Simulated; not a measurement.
This concerns the formation energy of TiPt (CsCl type, Pm-3m) from the elements. Reaction: Ti (hcp) + Pt (fcc) → TiPt (CsCl type). The sign is products less reactants. The value is per atom of the solid.

TiPt (CsCl type, Pm-3m), 2 atoms in the cell; this is a cell from a database of computed structures that this text hasn't matched to a measured one; spin state with PBE: run without spin, k-point mesh 16×16×16 on the run's own vectors.
```
CELL_PARAMETERS angstrom
      3.18076     0.00000     0.00000
      0.00000     3.18076     0.00000
      0.00000     0.00000     3.18076
ATOMIC_POSITIONS crystal
  Ti 0.50000 0.50000 0.50000
  Pt 0.00000 0.00000 0.00000
```

Ti (hcp, P6₃/mmc), 2 atoms in the cell; spin state with PBE: run without spin, k-point mesh 24×24×14 on the run's own vectors. Conventional cell: a = b = 2.940 Å, c = 4.654 Å, α = β = 90.00°, γ = 120.00°.

Pt (fcc, Fm-3m), 1 atom in the cell, k-point mesh 26×26×26 on the run's own vectors. Conventional cell: a = b = c = 3.972 Å, α = β = γ = 90.00°.

Plane-wave PAW calculations with the program, its default PAW set, cutoff 420 eV. The structures are at rest with PBE. Neutral cells; Fermi-Dirac smearing of at most 0.10 eV in the solids, energies taken to zero width. A dispersion term (D3(BJ), or D4 for r2SCAN) was computed beside these levels and is taken off wherever the name lacks it. No zero-point or thermal terms. The runs are scalar-relativistic, without spin-orbit coupling.

**Question.** Give the value at the level PBE.

**Answer.** -0.78 eV/atom, for Ti (hcp) + Pt (fcc) → TiPt (CsCl type).
